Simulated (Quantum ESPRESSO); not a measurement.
**A series of runs on Nb3In (Pm-3n, 8 atoms in the cell)**

```
CELL_PARAMETERS angstrom
      5.30300     0.00000     0.00000
      0.00000     5.30300     0.00000
      0.00000     0.00000     5.30300
ATOMIC_POSITIONS crystal
  Nb 0.25000 0.00000 0.50000
  Nb 0.50000 0.75000 0.00000
  Nb 0.75000 0.00000 0.50000
  Nb 0.50000 0.25000 0.00000
  Nb 0.00000 0.50000 0.75000
  Nb 0.00000 0.50000 0.25000
  In 0.00000 0.00000 0.00000
  In 0.50000 0.50000 0.50000
```

Base run A: LDA (PZ), GBRV 1.5 ultrasoft (LDA) pseudopotentials (Quantum ESPRESSO 7.5), self-consistent single point.

Its settings: ecutwfc = 40 Ry; ecutrho = 320 Ry; occupations = smearing; smearing = cold; degauss = 0.0147 Ry; potentials = {Nb: nb_lda_v1.uspp.F.UPF, In: in_lda_v1.4.uspp.F.UPF}; K_POINTS = automatic 4 4 4 0 0 0; conv_thr = 1e-10 Ry.

The starting cell comes from a database of published, mostly measured structures (it also holds non-ambient and calculated ones), without a prior relaxation at this level. Spin polarisation is off. In the base run, with a pressure of about -9 GPa the cell is away from its equilibrium volume at this level.

ΔF is the free energy per atom less that of run A. 

Runs B and C sample the zone with a single k-point, far too few for so small a cell. The 2 2 2 meshes of D and E are still coarse. The k-points given are those left after reduction by symmetry, so they don't measure a mesh's density by themselves. All differences between the runs are sampling errors of the meshes, not changes in the material.

Run A gave: pressure (GPa) -8.53; k-points 10.

Runs:
- B: K_POINTS = automatic 1 1 1 0 0 0
- C: K_POINTS = automatic 1 1 1 1 1 1
- D: K_POINTS = automatic 2 2 2 0 0 0
- E: K_POINTS = automatic 2 2 2 1 1 1
- F: K_POINTS = automatic 3 3 3 0 0 0
- G: K_POINTS = automatic 3 3 3 1 1 1
- H: K_POINTS = automatic 4 4 4 1 1 1
- I: K_POINTS = automatic 4 4 4 0 0 1

Question: What does run I change against A?

Answer: The free energy drops by 2.6 meV/atom and the pressure goes from -8.53 to -8.27 GPa.

```csv
run,ΔF (meV/atom),pressure (GPa),k-points
A,0.00,-8.53,10
B,-1106.8,-22.14,1
C,1363.2,13.49,1
D,91.9,-6.90,4
E,-48.3,-7.84,1
F,-6.6,-7.95,4
G,14.2,-8.26,4
H,-3.5,-8.15,4
I,-2.6,-8.27,12
```
